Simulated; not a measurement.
Unnamed-code run on MnSi (P2_13, 8 atoms in the cell): self-consistent single point.

Method: PBE, PAW files (plane waves; the unnamed code).

The change in words: lattice scaled by 0.98. Reference geometry:
```yaml
crystal:
  lattice:
    - [4.48425, 0.00000, 0.00000]
    - [0.00000, 4.48425, 0.00000]
    - [0.00000, 0.00000, 4.48425]
  atoms:
    - { symbol: Mn, position: [0.36354, 0.13646, 0.86354], spin: 4.0 }
    - { symbol: Mn, position: [0.13646, 0.86354, 0.36354], spin: 4.0 }
    - { symbol: Mn, position: [0.86354, 0.36354, 0.13646], spin: 4.0 }
    - { symbol: Mn, position: [0.63646, 0.63646, 0.63646], spin: 4.0 }
    - { symbol: Si, position: [0.65422, 0.84578, 0.15422] }
    - { symbol: Si, position: [0.84578, 0.15422, 0.65422] }
    - { symbol: Si, position: [0.15422, 0.65422, 0.84578] }
    - { symbol: Si, position: [0.34578, 0.34578, 0.34578] }
```
(The spins are starting values, not results.)

Reference input (self-consistent single point, DFT, PBE, plane waves, PAW files): basis.ecutwfc = 420 eV; kpoints.mp_grid.grid = 5 5 5; hamiltonian.xc = pbe; hamiltonian.pseudopotentials = {kind: paw} (the program's default PAW files); magnetization.spin_polarized = true; scf.occupations.method = fermi_dirac; scf.occupations.width = 0.05 eV. This run's input differs from it in these lines:

```diff
@@ -3,5 +3,5 @@
   lattice:
-    - [4.48425000, 0.00000000, 0.00000000]
-    - [0.00000000, 4.48425000, 0.00000000]
-    - [0.00000000, 0.00000000, 4.48425000]
+    - [4.39456500, 0.00000000, 0.00000000]
+    - [0.00000000, 4.39456500, 0.00000000]
+    - [0.00000000, 0.00000000, 4.39456500]
   atoms:
```

Output, abridged:

```
SCF iter   1: F=—  HF=-18146.572467 eV  |F-HF|=—  |Δ(HF+E_count)|=         —  Δρ=2.72e-1 (↑2.72e-1 ↓1.68e-1)  dr2=9.88e0  dr2_m=3.68e1  M=3.905 μB ∫|m|=4.749 μB  β_m=0.30  ethr=3.10e-3  ⟨swp⟩=7.3  Hψ=5128  notcnv=0  defer=5
Mixer restart at iter 1: flushing history
all-band conjugate gradients solve this SCF's bands
preconditioner: auto → Kerker (q_TF=auto, 2.679 Å⁻¹)
   [... lines left out ...]
SCF iter  10: F=—  HF=-18141.862720 eV  |F-HF|=—  |Δ(HF+E_count)|=   2.09e-8  Δρ=2.99e-6 (↑2.27e-6 ↓2.99e-6)  dr2=1.90e-8  dr2_m=1.24e-10  M=3.421 μB ∫|m|=3.856 μB  β_m=0.96  ethr=1.80e-10  ⟨swp⟩=2.0  Hψ=1668  notcnv=0  defer=150
SCF iter  11: F=-18141.862720 eV  HF=-18141.862720 eV  |F-HF|=3.35e-10  |Δ(HF+E_count)|=  3.93e-10  Δρ=5.78e-7 (↑2.74e-7 ↓5.78e-7)  dr2=4.38e-10  dr2_m=2.66e-11  M=3.421 μB ∫|m|=3.856 μB  ethr=2.50e-11  ⟨swp⟩=8.0  Hψ=4732  notcnv=0
SCF 1 converged in 11 iterations: F = -18141.862720 eV  dr2 = 4.38e-10
Magnetization: 3.4209 μB (39.7105 up, 36.2895 down)
Absolute magnetization: 3.8568 μB (∫|ρ↑−ρ↓|, with the PAW one-centre terms)
Spin contamination: 0.0464 ħ² per cell (⟨S²⟩ above its minimum at these occupations)
Per-site moments (μB) at R_I (Å): [(0.8410757931046436, 0.912673885728169), (0.8410757931046434, 0.912673885728169), (0.8410757931046441, 0.912673885728169), (0.8410757931046432, 0.912673885728169), (-0.02567547105778166, 0.912673885728169), [...]
Free energy (F): -18141.862720 eV
Internal energy: -18141.826768 eV  (E = F + TS)
E sigma→0 (E₀):  -18141.844744 eV
Entropy (-TS):   -0.035952 eV (-4.494 meV/atom)
Fermi energy:    17.556424 eV
--- Forces (eV/Å), atoms counted from 1 ---
  atom   1  Mn    -0.20567330     0.20567330    -0.20567330
   [... lines left out ...]
  atom   8  Si     0.00144704     0.00144704     0.00144704
--- Stress (GPa, compression-positive) ---
       20.945482       0.000000      -0.000000
        0.000000      20.945482       0.000000
       -0.000000      -0.000000      20.945482
  P = ⅓ Tr σ = 20.9455 GPa (209.455 kbar)
  The stress holds the Pulay correction. Without it, at fixed plane waves, as pw.x and ABINIT print it: P = 20.6866 GPa
```

The run converged in 11 iterations. Against the reference run the free energy goes up by 51.7 meV/atom, the pressure goes from 4.88 to 20.95 GPa, the largest force goes from 0.088 to 0.356 eV/Å and the size of the net moment goes from 0.47 to 0.43 μB/atom.

The starting cell comes from a database of computed structures (which also holds hypothetical and non-ambient phases and stackings), without a prior relaxation at this level. For this run, on top of that: lattice scaled by 0.98. The moments shrank to a small part of their start, a low-spin state that need not be the lowest. With a pressure of about 21 GPa the cell is away from its equilibrium volume at this level. The unnamed code's pressure includes its estimate of the finite-basis (Pulay) stress.

Keys are those of the unnamed code.
